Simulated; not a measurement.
We consider tetragonal perovskite PbTiO3, described by PBEsol+SOC (PAW).

Settings: plane-wave cutoff 520 eV, 10×10×8 k mesh (along the axes of the cell as run), Fermi–Dirac smearing 0.01 eV, PAW data made under PBE.

The cell is scaled about its equilibrium volume:

Shape and atoms are relaxed at each volume.

```csv
V (Å³/atom),P (GPa),direct gap at Γ (eV),smallest gap on the k mesh (eV),c (Å)
12.308,1.99,3.136,1.602,4.106
12.564,0.71,3.151,1.643,4.207
12.821,0.00,3.163,1.681,4.326
13.077,-0.52,3.171,1.719,4.449
13.334,-1.16,3.173,1.759,4.563
```

The fundamental gap (1.68 eV at the equilibrium volume, with added k points) lies elsewhere than Γ–Γ.
